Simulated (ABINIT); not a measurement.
## Predicting one run from its neighbours: the energy against the cutoff, BP (R3m, 2 atoms in the cell)

```
BP
1.0
    0.00000     2.28135     2.28135
    2.28135     0.00000     2.28135
    2.28135     2.28135     0.00000
B P
1 1
Direct
  0.00633   0.00633   0.00633
  0.25000   0.25000   0.25000
```

Method: PBE, PAW (JTH v2.0 PBE PAW) (plane waves; ABINIT).

Base settings: pseudos = [B.GGA_PBE-JTH.xml, P.GGA_PBE-JTH.xml]; ecut = 571 eV; pawecutdg = 1143 eV; pawxcdev = 0; ixc = 11; occopt = 3; tsmear = 0.05 eV; ngkpt = 3 3 3; nshiftk = 1; shiftk = 0 0 0.

The last step of the ladder, which sets the zero, is ecut = 1361 eV.

The starting cell has typed, rounded lattice constants, without a prior relaxation at this level. Its lattice was rescaled by up to half a per cent. One atom was moved a little off its site on purpose. Forces in the cell shown exceed 1 eV/Å.

An empirical form for the window shown: the miss falls exponentially with the largest wave vector, which goes as √cutoff: ln(ΔF) = a + b·√cutoff.

| ecut | √cutoff (√eV) | F less the last step's (meV/atom) | ln of it |
|---|---|---|---|
| 229 eV | 15.133 | 87.57 | 4.472 |
| 259 eV | 16.093 | ? | ? |
| 272 eV | 16.492 | 52.28 | 3.957 |
| 327 eV | 18.083 | 31.16 | 3.439 |
| 354 eV | 18.815 | 25.39 | 3.234 |

Fit the line to the 4 rows given and predict the withheld one.

Means: x̄ = 17.131, ȳ = 3.7755. Σ(x − x̄)(y − ȳ) = -2.740 and Σ(x − x̄)² = 8.142, so b = -0.3365 and a = ȳ − b·x̄ = 9.5401; ΔF halves for each 2.06 in √cutoff. The largest residual of the fitted rows is 0.034. At x = 16.093 the line gives 4.125, that is 61.9 meV/atom. The run gave 60.72 meV/atom, a miss of 1.18 meV/atom (2 %). The table is a window of a longer ladder. The rows were chosen because the form fits them, the withheld one included, so this shows the method and is no test of the form.

Left out of this page: 10 runs of the series outside the window shown, repeating another row's setting, or not comparable.
